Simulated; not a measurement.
Start of a relaxation of (CsPbCl3)5/(CsPbBr3)2 cubic perovskite (001) superlattice on CsPbCl3 (CsPbCl3 and CsPbBr3 held in this type, which need not be the stable form; untilted, as the cell's symmetry holds it, where a distortion can lie lower):

```
CELL_PARAMETERS angstrom
      5.73320     0.00000     0.00000
      0.00000     5.73320     0.00000
      0.00000     0.00000    41.05094
ATOMIC_POSITIONS crystal
  Cs 0.00000 0.00000 0.00000
  Cl 0.50000 0.50000 0.00000
  Pb 0.50000 0.50000 0.06983
  Cl 0.50000 0.00000 0.06983
  Cl 0.00000 0.50000 0.06983
  Cs 0.00000 0.00000 0.13966
  Cl 0.50000 0.50000 0.13966
  Pb 0.50000 0.50000 0.20949
  Cl 0.50000 0.00000 0.20949
  Cl 0.00000 0.50000 0.20949
  Cs 0.00000 0.00000 0.27932
  Cl 0.50000 0.50000 0.27932
  Pb 0.50000 0.50000 0.34915
  Cl 0.50000 0.00000 0.34915
  Cl 0.00000 0.50000 0.34915
  Cs 0.00000 0.00000 0.41898
  Cl 0.50000 0.50000 0.41898
  Pb 0.50000 0.50000 0.48881
  Cl 0.50000 0.00000 0.48881
  Cl 0.00000 0.50000 0.48881
  Cs 0.00000 0.00000 0.55864
  Cl 0.50000 0.50000 0.55864
  Pb 0.50000 0.50000 0.62847
  Cl 0.50000 0.00000 0.62847
  Cl 0.00000 0.50000 0.62847
  Cs 0.00000 0.00000 0.70110
  Br 0.50000 0.50000 0.70110
  Pb 0.50000 0.50000 0.77652
  Br 0.50000 0.00000 0.77652
  Br 0.00000 0.50000 0.77652
  Cs 0.00000 0.00000 0.85195
  Br 0.50000 0.50000 0.85195
  Pb 0.50000 0.50000 0.92737
  Br 0.50000 0.00000 0.92737
  Br 0.00000 0.50000 0.92737
```

Calculation: PBE (plane waves to 420 eV, PAW). No spin–orbit coupling. Its k-point mesh 4×4×1, Fermi–Dirac width 0.01 eV.

Held fixed: cell quantities a, b, angles; free forces relaxed under 0.02 eV/Å.

Q: What does it relax into, and how much energy is released?

A: The energy falls by 0.077 eV, and the end has space group P4mm, which the start had and the run cannot lower.

```
CELL_PARAMETERS angstrom
      5.73320     0.00000     0.00000
      0.00000     5.73320     0.00000
      0.00000     0.00000    41.15449
ATOMIC_POSITIONS crystal
  Cs 0.00000 0.00000 0.99968
  Cl 0.50000 0.50000 0.99928
  Pb 0.50000 0.50000 0.06716
  Cl 0.50000 0.00000 0.07127
  Cl 0.00000 0.50000 0.07127
  Cs 0.00000 0.00000 0.13362
  Cl 0.50000 0.50000 0.13900
  Pb 0.50000 0.50000 0.20734
  Cl 0.50000 0.00000 0.21068
  Cl 0.00000 0.50000 0.21068
  Cs 0.00000 0.00000 0.27247
  Cl 0.50000 0.50000 0.27872
  Pb 0.50000 0.50000 0.34719
  Cl 0.50000 0.00000 0.35033
  Cl 0.00000 0.50000 0.35033
  Cs 0.00000 0.00000 0.41199
  Cl 0.50000 0.50000 0.41850
  Pb 0.50000 0.50000 0.48709
  Cl 0.50000 0.00000 0.49021
  Cl 0.00000 0.50000 0.49021
  Cs 0.00000 0.00000 0.55147
  Cl 0.50000 0.50000 0.55839
  Pb 0.50000 0.50000 0.62718
  Cl 0.50000 0.00000 0.62985
  Cl 0.00000 0.50000 0.62985
  Cs 0.00000 0.00000 0.69036
  Br 0.50000 0.50000 0.70185
  Pb 0.50000 0.50000 0.77650
  Br 0.50000 0.00000 0.78727
  Br 0.00000 0.50000 0.78727
  Cs 0.00000 0.00000 0.85076
  Br 0.50000 0.50000 0.85289
  Pb 0.50000 0.50000 0.92568
  Br 0.50000 0.00000 0.93596
  Br 0.00000 0.50000 0.93596
```
